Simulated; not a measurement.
Consider the energy of one spin order of Fe2O3 (corundum, R-3c) over another. The value is E(A) − E(B), in meV per atom.

A: Fe2O3 (corundum, R-3c), 10 atoms in the cell; spin state with PBE: moments up on 2 and down on 2 atoms, net moment 0.0 μB a cell, k-point mesh 8×8×8 on the run's own vectors.
```xyz
10
Lattice="-2.5036 4.3363 0.0000 -5.0072 0.0000 0.0000 -2.5036 1.4454 4.6229" Properties=species:S:1:pos:R:3 pbc="T T T"
Fe    -7.5107     4.3363     1.9965
Fe    -2.5036     1.4454     2.6264
Fe    -5.0072     2.8909     0.3149
Fe    -5.0072     2.8909     4.3080
O     -3.2791     2.9931     3.4672
O     -6.7352     2.7887     1.1557
O     -5.7827     1.3433     3.4672
O     -4.2316     4.4385     1.1557
O     -5.9597     4.3363     3.4672
O     -4.0546     1.4454     1.1557
```
Directions of the spins with PBE, in the order of the atoms (0 for none): + + - - 0 0 0 0 0 0.

B: Fe2O3 (corundum, R-3c), 10 atoms in the cell; spin state with PBE: moments up on 2 and down on 2 atoms, net moment 0.0 μB a cell, k-point mesh 8×8×8 on the run's own vectors.
```yaml
crystal:
  lattice:
    - [-2.52140, 4.36720, 0.00000]
    - [-5.04281, 0.00000, 0.00000]
    - [-2.52140, 1.45573, 4.62327]
  atoms:
    - { symbol: Fe, position: [0.85861, 0.85861, 0.42416] }
    - { symbol: Fe, position: [0.14139, 0.14139, 0.57584] }
    - { symbol: Fe, position: [0.64139, 0.64139, 0.07584] }
    - { symbol: Fe, position: [0.35861, 0.35861, 0.92416] }
    - { symbol: O, position: [0.43745, 0.06255, 0.75000] }
    - { symbol: O, position: [0.56255, 0.93745, 0.25000] }
    - { symbol: O, position: [0.06255, 0.75000, 0.75000] }
    - { symbol: O, position: [0.93745, 0.25000, 0.25000] }
    - { symbol: O, position: [0.75000, 0.43745, 0.75000] }
    - { symbol: O, position: [0.25000, 0.56255, 0.25000] }
```
Directions of the spins with PBE, in the order of the atoms (0 for none): - + + - 0 0 0 0 0 0.

All numbers come from an electronic-structure code, plane waves with PAW, the program's default PAW set, cutoff 420 eV, 500 eV for r2SCAN. The structures are at rest with PBE; other levels are single points on them. HSE06 runs on coarser k-point meshes, mended by the PBE difference between the two meshes. Neutral cells; Fermi-Dirac smearing of at most 0.05 eV in the solids, energies taken to zero width. The lattices are those relaxed with PBE, so at other levels the solids can be strained, which adds to the spread. A dispersion term (D3(BJ), or D4 for r2SCAN) was computed beside these levels and is taken off wherever the name lacks it. No zero-point or thermal terms. No structure search was made; lower ones may exist. No Hubbard U is applied. Spin states are those reached from the starting moments, not proven ground states.

Problem. What is the computed value (PBE)?

Solution. -83 meV/atom for A less B, so of these two antiferromagnetic orders A (+ + - -) lies lower.

Problem. List the value at the remaining levels and say how far they part.

Solution. 
```tsv
Functional	value (meV/atom)	less PBE
r2SCAN	-77	6
HSE06	-62	21
```

The levels shown span 21 meV/atom, from PBE (-83) to HSE06 (-62).
